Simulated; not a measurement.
Ce: pressure series

Take Ce in the fcc (Cu type) structure (space group Fm-3m, No. 225; a = 4.664 Å) as the base.

Cell and atoms are relaxed at each pressure.

Level of theory: Kohn–Sham DFT with the r2SCAN functional, run with PAW and 500 eV plane waves, no spin-orbit coupling, earlier PAW set.

```
P (GPa)  V (Å³/atom)
-------  -----------
-1.99         26.719
-0.99         25.992
0.29          25.208
0.69          24.984
1.50          24.576
2.99          23.908
4.99          23.138
7.49          22.331
9.99          21.658
```

Q: Fit a third-order Birch–Murnaghan equation of state.

A: Least squares on P(V) = (3B₀/2)[(V₀/V)^(7/3) − (V₀/V)^(5/3)]·[1 + (3/4)(B₀′ − 4)((V₀/V)^(2/3) − 1)] gives V₀ = 25.37 Å³/atom, B₀ = 44 GPa and B₀′ = 4.7.

Open 4f shells without U are poorly described, and the f state was not checked. Load acts through the strain it causes; cell and atoms are relaxed under it. Stability against distortions was not tested. Competing high-pressure phases were not computed. Starting moments died away, wholly or in part, for the base; another magnetic solution may exist. All final runs are without spin polarisation.
